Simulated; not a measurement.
**Response to strain in ZnO**

Base system: ZnO in the wurtzite structure (space group P6_3mc, No. 186).

```xyz
4
Lattice="3.1869 0.0000 0.0000 -1.5935 2.7600 0.0000 0.0000 0.0000 5.1526" Properties=species:S:1:pos:R:3 pbc="T T T"
Zn     0.0000     1.8400     0.0092
Zn     1.5935     0.9200     2.5855
O      0.0000     1.8400     1.9590
O      1.5935     0.9200     4.5353
```

Cartesian axes are those of the cell as printed.

Strains are applied to the cell and any free atomic positions relax.

Method: LDA (PAW; 420 eV plane waves; no SOC).

Candidates:
(a) uniaxial strain ε_zz = +0.60 %
(b) uniaxial strain ε_zz = +3.00 %
(c) uniaxial strain ε_zz = +2.40 %

Notes on the quantities. energy relative to the base: free energy F.

### Question
Order them by energy relative to the base, highest first.

### Answer
(b) uniaxial strain ε_zz = +3.00 % (+7.6 meV/atom), (c) uniaxial strain ε_zz = +2.40 % (+4.8 meV/atom), (a) uniaxial strain ε_zz = +0.60 % (+0.3 meV/atom)

Whether these cells are dynamically stable was not tested.
